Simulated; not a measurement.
Worked calculations on one periodic cell of amorphous gallium oxide (Ga28O42): Ga28O42, 70 atoms, volume 904.3 Å³, made by a melt-quench on the CHGNet potential and relaxed with DFT. O atoms were pushed apart under 1.9 Å during the dynamics, to hinder bonds among them. It is a model cell: composition and starting density were chosen by hand, and all elements were melted together. Calculation: PBE, scalar-relativistic without spin-orbit coupling (plane waves to 420 eV, PAW). Sampling: a 2×2×2 Γ-centred mesh; Fermi-Dirac width 0.02 eV; no spin polarisation. Its volume was held where the quench left it, its shape was free, and it stands at a mean pressure of -2.7 GPa with stress components up to 2.8 GPa; the relaxation ran on the zone centre alone. Its density went from a set 4.82 to 4.82 g/cm³. The cell is small and was quenched far faster than a real film, so it is one sample of the glass.

Q: Count formal charges (Ga +3, O -2). What does the count lead one to expect at the Fermi level, and what does the calculation give?

A: 28 × (+3) + 42 × (-2) = 0. The charges balance, so the anion-derived valence states can be full and a gap can open. On this mesh the highest filled and lowest empty level lie 1.14 eV apart; localised defect or tail levels set that (at the zone centre the more localised edge state sits most on one O atom with neighbours Ga 1.84 Å, Ga 1.84 Å), and the nearest spread-out levels lie 1.9 eV apart.

The cell was scaled and its atoms relaxed again at each volume (the zone centre alone): 877.1 Å³, 0.04 GPa; 904.3 Å³, -2.77 GPa; 958.5 Å³, -5.46 GPa.

Q: Estimate the bulk modulus over this range from B = −dP/d ln V.

A: Between the ends: −(-5.46 − 0.04) / ln(958.5/877.1) = 62 GPa, a mean over the range at 0 K with the atoms relaxed.
